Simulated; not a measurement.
Dielectric-response calculation of K2PtCl6 (Fm-3m, 9 atoms in the cell) at several settings

```
K2PtCl6
1.0
    0.00000     4.89076     4.89076
    4.89076     0.00000     4.89076
    4.89076     4.89076     0.00000
K Pt Cl
2 1 6
Direct
  0.25000   0.25000   0.25000
  0.75000   0.75000   0.75000
  0.00000   0.00000   0.00000
  0.76168   0.23832   0.76168
  0.23832   0.76168   0.23832
  0.76168   0.23832   0.23832
  0.23832   0.76168   0.76168
  0.76168   0.76168   0.23832
  0.23832   0.23832   0.76168
```

Base: PBEsol, default PAW files made with PBE. Its settings: basis.ecutwfc = 420 eV; kpoints.mp_grid.grid = 4 4 4; hamiltonian.xc = pbesol; hamiltonian.pseudopotentials = {kind: paw} (the program's default PAW files); scf.occupations.method = fixed. Starting volume 26.00 Å³ per atom.

Each line gives the change from the base single point and the result:

- kpoints.mp_grid.grid: 4 4 4 → 2 2 2; dielectric: default → true: ε∞, with the response solved on 2×2×2 k-points but the susceptibility summed on 6×6×6, so this is no test of a plain 2×2×2 sum (xx, yy, zz) 3.41, 3.41, 3.41; Born charges from the same run (mean of the diagonal, e) K 1.25, K 1.25, Pt 1.23, Cl -0.62, Cl -0.62, Cl -0.62, Cl -0.62, Cl -0.62, Cl -0.62.
- kpoints.mp_grid.grid: 4 4 4 → 6 6 6; dielectric: default → true: ε∞ (xx, yy, zz) 3.41, 3.41, 3.41; Born charges (mean of the diagonal, e) K 1.26, K 1.26, Pt 1.24, Cl -0.62, Cl -0.62, Cl -0.62, Cl -0.62, Cl -0.62, Cl -0.62.
- dielectric: default → true: ε∞ (xx, yy, zz) 3.41, 3.41, 3.41; Born charges (mean of the diagonal, e) K 1.26, K 1.26, Pt 1.24, Cl -0.62, Cl -0.62, Cl -0.62, Cl -0.62, Cl -0.62, Cl -0.62.

The starting cell comes from a database of computed structures (which also holds hypothetical and non-ambient phases and stackings), without a prior relaxation at this level.

Frequencies and response belong to this unrelaxed cell.

Keys are those of the program.
